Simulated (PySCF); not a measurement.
PySCF 2.14.0, BP86/def2-svp, df: Ga(Me)3(AsH3) ([AsH3].[CH3][Ga]([CH3])[CH3]), 17 atoms. The geometry is a generated start, not checked to be a minimum at this level.

| Quantity | Value |
|---|---|
| task | energy |
| method | bp86 |
| basis | def2-svp |
| two-electron scheme | density fitting |
| mol.max_memory | 3000 MB |
| mf.max_cycle | 100 |
| mf.init_guess | minao (default) |
| mf.DIIS | CDIIS (default) |
| mf.diis_space | 8 (default) |
| mf.conv_tol | 1e-09 (default) |
| mf.grids.level | 3 (default) |
| basis functions | 166 |
| grid points | 201384 |

```xyz
17

Ga    -0.5500     0.4031     0.5231
C      0.1211     2.2360    -0.0814
H      0.9606     2.1352    -0.7773
H      0.4686     2.8392     0.7635
H     -0.6624     2.8047    -0.5930
C      0.2405    -0.4791     2.1881
H      0.6161     0.2613     2.9017
H      1.0793    -1.1321     1.9220
H     -0.5008    -1.0937     2.7092
C     -2.1391    -0.4546    -0.4347
H     -2.9007     0.2890    -0.6928
H     -2.6222    -1.2204     0.1816
H     -1.8203    -0.9325    -1.3694
As     1.5330    -1.0916    -1.3918
H      2.1756    -0.5168    -2.6168
H      1.1646    -2.3037    -2.1871
H      2.8363    -1.7440    -1.0450
```

One run each on 2 threads, 1 BLAS thread. Values of level_shift (Hartree) tried: 0 (default), 0.1, 0.3, 1.

Task: Which value of level_shift (Hartree) needs the fewest Fock builds, and what happens away from it?

Result: Fewest Fock builds, within one of each other: 0 (default) with 12, 0.1 with 12. The count rises to 38 at 1. All converge to one solution.

| level_shift (Hartree) | Fock builds | end |
|---|---|---|
| 0 (default) | 12 | same solution |
| 0.1 | 12 | same solution |
| 0.3 | 16 | same solution |
| 1 | 38 | same solution |
